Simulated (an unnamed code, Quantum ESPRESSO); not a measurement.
A Quantum ESPRESSO input for a self-consistent single point of GaAg3 (Pm-3m, 4 atoms in the cell) (DFT, PBEsol, plane waves, SSSP 1.1.2 efficiency (PBE) pseudopotentials):

```fortran
&CONTROL
  calculation = 'scf',
  prefix = 'gaag3',
  outdir = './tmp/',
  pseudo_dir = './',
  tprnfor = .true.,
  tstress = .true.,
/
&SYSTEM
  ibrav = 1,
  A = 4.0278350000,
  nat = 4,
  ntyp = 2,
  ecutwfc = 70,
  ecutrho = 560,
  occupations = 'smearing',
  smearing = 'fd',
  degauss = 0.0036749,
  input_dft = 'pbesol',
/
&ELECTRONS
  conv_thr = 1.0e-11,
  mixing_beta = 0.7,
/
ATOMIC_SPECIES
Ga    69.7230  Ga.pbe-dn-kjpaw_psl.1.0.0.UPF
Ag   107.8682  Ag_ONCV_PBE-1.0.oncvpsp.upf
ATOMIC_POSITIONS {alat}
Ga    0.0000000000    0.0000000000    0.0000000000
Ag    0.5000000000    0.0000000000    0.5000000000
Ag    0.0000000000    0.5000000000    0.5000000000
Ag    0.5000000000    0.5000000000    0.0000000000
K_POINTS {automatic}
11 11 11  0 0 0
```

### Question
Write the same calculation as an input for the unnamed code.

### Answer
This is the input that was run; spellings and numerical settings could be chosen otherwise.

Unnamed-code input:
```yaml
# GaAg3
crystal:
  lattice:
    - [4.027835, 0.000000, 0.000000]
    - [0.000000, 4.027835, 0.000000]
    - [0.000000, 0.000000, 4.027835]
  atoms:
    - { symbol: Ga, position: [0.000000, 0.000000, 0.000000] }
    - { symbol: Ag, position: [0.500000, 0.000000, 0.500000] }
    - { symbol: Ag, position: [0.000000, 0.500000, 0.500000] }
    - { symbol: Ag, position: [0.500000, 0.500000, 0.000000] }
kpoints:
  mp_grid: { grid: [11, 11, 11] }
hamiltonian:
  xc: pbesol
  pseudopotentials: { paw: { folder: ./paw }, kind: paw }
scf:
  occupations: { method: fermi_dirac, width: 0.05 eV }
output:
  forces: true
  eigenvalues: true
  stress: true
```

Basis, cutoffs, solver keys and any potentials are the target program's own. This input uses DFT, PBEsol, plane waves, PAW files made with PBE. Both were run: pressure -0.09 GPa in Quantum ESPRESSO and 0.30 in the unnamed code. The unnamed code's pressure is the one without its finite-basis correction.

On the unnamed code: the starting cell comes from a database of computed structures (which also holds hypothetical and non-ambient phases and stackings), without a prior relaxation at this level. Its lattice was rescaled by a random factor within 2.5 % of one.

On Quantum ESPRESSO: the starting cell comes from a database of computed structures (which also holds hypothetical and non-ambient phases and stackings), without a prior relaxation at this level. Its lattice was rescaled by a random factor within 2.5 % of one.
